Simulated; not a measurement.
A computed series for WS2: response to strain

The reference is WS2 in the 2H-MoS2 type structure (space group P6_3/mmc, No. 194; a = 3.170 Å, c = 12.492 Å; layered, stacked along the Cartesian z axis). Axes: x lies along a and z along c of the hexagonal cell.

Strains are applied to the cell and any free atomic positions relax; under biaxial strain the out-of-plane vector relaxes too.

The values are results of r2SCAN+rVV10 (plane waves to 500 eV, PAW, no SOC), not measurements.

Notes on the quantities. pressure: mean of the normal stresses, compression positive; energy relative to the base: free energy F.

```json
[
 {"case": "base", "band gap": "1.13 eV", "pressure": "0.00 GPa", "volume per atom": "18.12 Å³", "energy relative to the base": "0 meV/atom", "hole mass": "0.74 mₑ along c, 0.62 mₑ across (at Γ)"},
 {"case": "biaxial strain −4.70 %, plane normal [001], relaxed out of plane", "band gap": "1.37 eV", "pressure": "(withheld)", "volume per atom": "16.80 Å³", "energy relative to the base": "–", "hole mass": "0.56 mₑ out of plane, 1.4 mₑ in plane (at Γ)"},
 {"case": "isotropic strain −1.49 %", "band gap": "1.07 eV", "pressure": "(withheld)", "volume per atom": "17.32 Å³", "energy relative to the base": "+9.5 meV/atom", "hole mass": "0.72 mₑ along c, 0.65 mₑ across (at Γ)"},
 {"case": "uniaxial strain ε_xx = −1.36 %", "band gap": "1.14 eV", "pressure": "1.54 GPa", "volume per atom": "17.87 Å³", "energy relative to the base": "+2.8 meV/atom", "hole mass": "(withheld)"},
 {"case": "uniaxial strain ε_zz = +0.53 %", "band gap": "1.16 eV", "pressure": "-0.11 GPa", "volume per atom": "18.21 Å³", "energy relative to the base": "+0.1 meV/atom", "hole mass": "0.73 mₑ along z, 0.64 mₑ across (at Γ)"},
 {"case": "tensor shear ε_xz = −0.29 %", "band gap": "1.13 eV", "pressure": "0.00 GPa", "volume per atom": "18.12 Å³", "energy relative to the base": "0.0 meV/atom", "hole mass": "0.74 mₑ along z, 0.62 mₑ across (at Γ)"},
 {"case": "tensor shear ε_xz = +1.96 %", "band gap": "1.13 eV", "pressure": "0.08 GPa", "volume per atom": "18.11 Å³", "energy relative to the base": "+1.3 meV/atom", "hole mass": "0.75 mₑ along z, 0.62 mₑ across (at Γ)"},
 {"case": "tensor shear ε_yz = +0.32 %", "band gap": "1.13 eV", "pressure": "0.00 GPa", "volume per atom": "18.12 Å³", "energy relative to the base": "0.0 meV/atom", "hole mass": "0.74 mₑ along z, 0.62 mₑ across (at Γ)"}
]
```

**Question.** Some entries are withheld; estimate them.

**Answer.** 
- biaxial strain −4.70 %, plane normal [001], relaxed out of plane, pressure: 11.58 GPa
- isotropic strain −1.49 %, pressure: 3.95 GPa
- uniaxial strain ε_xx = −1.36 %, hole mass: 0.61 mₑ along y, 0.71 mₑ across (at Γ)

Spin-orbit coupling, missing from the scalar runs, can matter with W. Effective masses come from finite differences of ±0.01 Å⁻¹. No phonon test of stability was made.

The program is a quantum-chemistry and plane-wave code.
